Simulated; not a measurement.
Consider MgO in the rock salt structure (space group Fm-3m, No. 225; a = 4.2537 Å).

(Cell as relaxed with PBE.)

Levels (PAW): PBE (420 eV, no SOC); PBEsol (420 eV, scalar-relativistic without spin-orbit coupling).

Each level relaxes its own structure.

```csv
base,PBE,PBEsol
volume per atom,9.62 Å³,9.35 Å³
lattice parameter a,4.254 Å,4.214 Å
band gap,4.46 eV,4.62 eV
```

Modification: electrons added to each cell (0.0192 with PBE, 0.0187 in PBEsol's smaller cell), a density of 1.0×10^21 cm⁻³, with a uniform compensating background at fixed cell and a 300 K Fermi–Dirac width.

| quantity | PBE | PBEsol |
|---|---|---|
| gap between the host's bands | 4.44 eV | [?] |
| Fermi level relative to the doped band's edge (positive inside the band; to 0.05 eV) | +0.90 eV | [?] |
| gap character | direct at Γ | [?] |

What does PBEsol give?


- gap between the host's bands, PBEsol: 4.60 eV
- Fermi level relative to the doped band's edge (positive inside the band; to 0.05 eV), PBEsol: +0.85 eV
- gap character, PBEsol: direct at Γ

PBE's gap between the host's bands lies 0.16 eV below PBEsol's; the Fermi level from band edge differs by no more than the precision; the two agree on the gap character. Neither level is exact; PBEsol is the comparison here, not a measurement.

Charged cell with a jellium background: band edges are those of the host's band count, energies are not comparable with the neutral cell, and many-body gap narrowing is missing. Gaps are read on the SCF mesh and a high-symmetry path. Stability against distortions was not tested.
